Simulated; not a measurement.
(BeTe)4/(MgS)5 zinc blende (111) superlattice on BeTe (MgS held in this type, which need not be the stable form)

A (111) superlattice of 4 double layers of BeTe and 5 of MgS (both in the zinc blende type), in-plane lattice that of BeTe; the cell holds Be4Te4Mg5S5 (MgS held in this type, which need not be the stable form). Offsets are the edge of MgS less that of BeTe.

Values marked by level come from PBE (plane waves to 420 eV, PAW); HSE06 (plane waves to 420 eV, PAW). Geometries and values that name no level are of the first. Scalar-relativistic, without spin–orbit coupling; with elements this heavy it can move edges by tenths of an eV. Its k-point mesh 9×9×1, Fermi–Dirac width 0.01 eV. HSE06 ran on meshes of its own (6×6×2); its edges and gaps are taken over the mesh and over extra points off it, mostly where PBE has its edges.

| Quantity | Result |
|---|---|
| period | 29.82 Å |
| in-plane lattice vector | 4.005 Å |
| strain of bulk MgS held on this lattice, in plane and along the normal | -0.60 %, then +0.43 % |
| PBE gap of the superlattice over the mesh and listed points off it | 1.02 eV |
| slope of the mean potential energy in BeTe | +1.7 MV/cm × e |
| slope of the mean potential energy in MgS | +2.0 MV/cm × e |
| valence offset, MgS less BeTe (PBE) | -1.98 eV |
| valence offset, MgS less BeTe (HSE06 edges on the PBE line-up) | -2.25 eV |

```yaml
crystal:
  lattice:
    - [4.00496, 0.00000, 0.00000]
    - [-2.00248, 3.46840, 0.00000]
    - [0.00000, 0.00000, 29.81970]
  atoms:
    - { symbol: Be, position: [0.00000, 0.00000, 0.99492] }
    - { symbol: Te, position: [0.00000, 0.00000, 0.07671] }
    - { symbol: Be, position: [0.33333, 0.66667, 0.10406] }
    - { symbol: Te, position: [0.33333, 0.66667, 0.18614] }
    - { symbol: Be, position: [0.66667, 0.33333, 0.21366] }
    - { symbol: Te, position: [0.66667, 0.33333, 0.29576] }
    - { symbol: Be, position: [0.00000, 0.00000, 0.32291] }
    - { symbol: Te, position: [0.00000, 0.00000, 0.40464] }
    - { symbol: Mg, position: [0.33333, 0.66667, 0.44984] }
    - { symbol: S, position: [0.33333, 0.66667, 0.53221] }
    - { symbol: Mg, position: [0.66667, 0.33333, 0.56045] }
    - { symbol: S, position: [0.66667, 0.33333, 0.64295] }
    - { symbol: Mg, position: [0.00000, 0.00000, 0.67132] }
    - { symbol: S, position: [0.00000, 0.00000, 0.75381] }
    - { symbol: Mg, position: [0.33333, 0.66667, 0.78217] }
    - { symbol: S, position: [0.33333, 0.66667, 0.86467] }
    - { symbol: Mg, position: [0.66667, 0.33333, 0.89297] }
    - { symbol: S, position: [0.66667, 0.33333, 0.97594] }
```
